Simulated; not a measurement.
N on the 1x1 (0001) surface of corundum (cut with top plane Al), one in a 1x1 cell, started at the site 'bridge O-O (span 2.6 Å)'

Host crystal: corundum, with a band gap (PBE, scalar-relativistic without spin-orbit coupling).

Computed with r2SCAN, at the PBE geometry and the start's symmetry (plane waves to 500 eV, PAW).

Model: 21-atom slab, 6.7 Å thick at the start under the adsorbate (thin: gaps and levels are the slab's own), 6x6x1 mesh, Fermi-Dirac 0.01 eV, dipole correction, single point; no symmetry held, on the structure that PBE left; spin-polarised, ending with about 1.0 μB a cell; orders that need a larger cell were not tried, no spin-orbit, no U, no dispersion correction. The program's check for a lower electronic state was not made. At the end it is bonded to Al + O. In PBE it is, or lies within 0.03 eV of, the lowest of the starts that converged; the order may differ at this level.

The energy of the end state, in which the adsorbate paired with a surface O atom, against ½ N2(g) at the same level is 3.89 eV and the gap of the slab on its k-mesh is 2.56 eV. The highest filled level below the top vacuum level is 6.44 eV and the change of the step from the bottom to the top vacuum level, against the clean slab is 0.72 eV. The height of the binding atom over the mean of the host atoms within 0.3 Å of the top one comes out as 0.866 Å. The magnetic moment of the cell is 1.00 μB and the caution is the clean host was not checked against rearrangement in a larger or rattled cell. The note is in the relaxation the adsorbate left its starting site by 1.3 Å. The cost is around 8 core-minutes (rough).

A negative adsorption energy means that the adsorbate is more stable on the surface than in its reference.
